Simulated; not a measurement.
Symmetric slabs, relaxed from ideal cuts in 1x1 cells, of elemental solids: surface energy (J/m²) by functional, in the program (plane waves, PAW). All structures are PBE's; the other columns are single points with references at the same level. No spin-orbit coupling, Hubbard U or dispersion. The rows are a random draw from the class, without slabs that broke up, higher cuts of a face and adsorbates that left their site.

| system | PBE (J/m²) | r2SCAN (J/m²) |
|---|---|---|
| hcp Zr (21-33), ideal cut with outer spacing 0.15 Å | 1.70 | 1.85 |
| hcp Zn (11-23), ideal cut with outer spacing 0.52 Å | 0.62 | 0.74 |
| hcp Re (31-42), ideal cut with outer spacing 0.21 Å | 3.39 | 3.59 |
| hcp Zr (30-32), ideal cut with outer spacing 0.88 Å | 1.63 | ? |
| fcc Pd (322), ideal cut with outer spacing 0.48 Å | 1.48 | 1.70 |
| bcc V (322), ideal cut with outer spacing 0.36 Å | 2.72 | 2.95 |
| hcp Zn (31-43), ideal cut with outer spacing 0.10 Å | 0.80 | 1.01 |
| hcp Tl (20-23), ideal cut with outer spacing 0.20 Å | 0.28 | 0.36 |

Question: Fit a straight line y = a·x + b by least squares to the 7 complete rows (x: PBE (J/m²); y: r2SCAN (J/m²)).

Answer: the means are x̄ = 1.5700 and ȳ = 1.7429; Σ(x − x̄)² = 7.8194 and Σ(x − x̄)(y − ȳ) = 8.0687, so a = 1.032 and b = ȳ − a·x̄ = 0.123. The largest residual is 0.062.

Question: What does the line predict for the withheld row, hcp Zr (30-32), ideal cut with outer spacing 0.88 Å, and what did the calculation give?

Answer: the line gives 1.80; the calculation gave 1.78, a miss of -0.02, of the size of the fitted rows' scatter and rounding.

The program is a quantum-chemistry and plane-wave code.
